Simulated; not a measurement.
The starting structures come from a database of crystals and need not be the phases stable at ambient conditions.

 Where the default PAW files enter, the runs use the earlier of the program's two default sets.

By LDA and PBEsol, the system below comes out a metal.

Here is the system:

```
Mo2N
1.0
    2.88156     0.00000     0.00000
   -1.44078     2.49550     0.00000
    1.44078     0.83183     5.00210
Mo N
2 1
Cartesian
  1.44078   2.49550   3.64488
  1.44078   0.83183   1.35722
  0.00000   0.00000   0.00000
```

Space group of this cell: R-3m. The cell is taken as given; by PBEsol its mean pressure is -7.0 GPa.

The current runs along the normal of the first two printed vectors, the (001) plane. All runs by the program, plane waves and PAW, without spin-orbit coupling; the base is PBEsol.

```
run                                                      mean pressure (GPa)  G/A, both spins (10¹⁵ S/m²)
-------------------------------------------------------  -------------------  ---------------------------
base                                                                    -7.0                         0.67
all lengths scaled by 0.98                                              14.4                         0.71
all lengths scaled by 1.02                                             -22.9                            ?
lda in place of pbesol                                                 -12.4                         0.67
lengths across the current scaled by 0.98, ions clamped                  6.6                         0.71
lengths across the current scaled by 1.02, ions clamped                -18.0                            ?
lengths along the current scaled by 0.97, ions clamped                   3.3                         0.70
lengths along the current scaled by 1.03, ions clamped                 -15.5                         0.66
```

Q: Fill in the missing entries.

A: 
- all lengths scaled by 1.02, G/A, both spins (10¹⁵ S/m²): 0.63
- lengths across the current scaled by 1.02, ions clamped, G/A, both spins (10¹⁵ S/m²): 0.65
